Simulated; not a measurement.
System: cubic perovskite BaZrO3. Method: PBE-D4 (PAW).

Numerical settings: plane-wave cutoff 520 eV, 8×8×8 k mesh, Fermi–Dirac smearing 0.01 eV, scalar-relativistic PAW data made under PBE.

Cell (relaxed at this level):

```
CELL_PARAMETERS angstrom
      4.20703     0.00000     0.00000
      0.00000     4.20703     0.00000
      0.00000     0.00000     4.20703
ATOMIC_POSITIONS crystal
  Ba 0.00000 0.00000 0.00000
  Zr 0.50000 0.50000 0.50000
  O  0.50000 0.00000 0.50000
  O  0.00000 0.50000 0.50000
  O  0.50000 0.50000 0.00000
```

Q: Estimate the band gap and smallest direct gap on the k points sampled that the calculation returns.

A: 
- band gap = 3.21 eV
- smallest direct gap on the k points sampled = 3.42 eV

Measured, for comparison: band gap 5.3 eV (temperature not stated, no zero-point or thermal correction, first of three measured values (5.3, 4.86, 4.8); as tabulated in Lindman et al. (2015), arXiv:1503.06612).

Spin–orbit coupling is not included.

The computed numbers hold no vibrational or temperature effects.

Cost on a shared machine: around 70 core-seconds (rough) for all ten runs, which include the volume scan that gave the cell.

The program is a quantum-chemistry and plane-wave code.
